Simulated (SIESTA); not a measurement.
# A short convergence ladder for a WS₂ monolayer (P3m1, 3 atoms in a cell with vacuum)

```yaml
crystal:
  lattice:
    - [3.16760, 0.00000, 0.00000]
    - [-1.58380, 2.74322, 0.00000]
    - [0.00000, 0.00000, 16.86583]
  atoms:
    - { symbol: W, position: [0.00000, 0.00000, 0.00297] }
    - { symbol: S, position: [0.33333, 0.66667, 0.90800] }
    - { symbol: S, position: [0.33333, 0.66667, 0.09200] }
```

Base method: GGA PBEsol, numerical atomic orbitals TZP, PseudoDojo PBEsol standard norm-conserving potentials (rewritten from UPF to PSML) (SIESTA).

Base settings: XC.functional = GGA; XC.authors = PBEsol; potentials = PseudoDojo PBEsol standard; PAO.BasisSize = TZP; PAO.EnergyShift = 0.01 Ry; MeshCutoff = 350 Ry; kgrid.MonkhorstPack = 3 3 1; OccupationFunction = FD; ElectronicTemperature = 10 K; MaxSCFIterations = 150.

**The setting basis size**

Moved along: PAO.BasisSize.

The second cell is the first with its lattice scaled by 0.98, along the vacuum too, at fixed fractional positions, so the layer is also thinned. The pressure is averaged over the whole cell with its vacuum, so its size depends on the cell's height and is not that of bulk WS₂.

The mesh stays at the base's, so the ladder's end is converged at best in this setting alone.

The sets are ordered by size and need not be nested.

Only quantities that move along the ladder and can be compared are tabulated; the gap is left out on so coarse a mesh.

```tsv
basis (functions)	energy of the compressed cell less the first (meV/atom)	pressure (GPa)	largest difference of a force vector from the last step's (eV/Å)
SZ (18)	104.15	3.23	1.513
SZP (31)	49.21	0.61	0.381
DZ (32)	74.97	1.74	1.360
DZP (45)	39.43	0.15	0.099
TZP (59)	35.24	-0.07	0.000
```

Coarsest basis (functions) that holds the energy of the compressed cell less the first within 2 meV/atom: not settled: the last two steps still differ by 4.2 meV/atom, over half the tolerance, so the ladder does not show it.

Coarsest basis (functions) that holds the pressure within 0.5 GPa of the last step, with all finer ones: DZP (45); the step before is off by 1.8 GPa.

Coarsest basis (functions) that holds the forces within 0.02 eV/Å: not settled: the last two steps still differ by 0.099 eV/Å, over half the tolerance, so the ladder does not show it.

On the base run: the starting cell comes from a database of computed structures (which also holds hypothetical and non-ambient phases and stackings), without a prior relaxation at this level. Its lattice was rescaled by up to half a per cent. One atom was moved a little off its site on purpose. Values carry the incompleteness of an atom-centred basis. In the base run, forces exceed 1 eV/Å.

Left out of this page: 1 run of the series failed or unconverged.
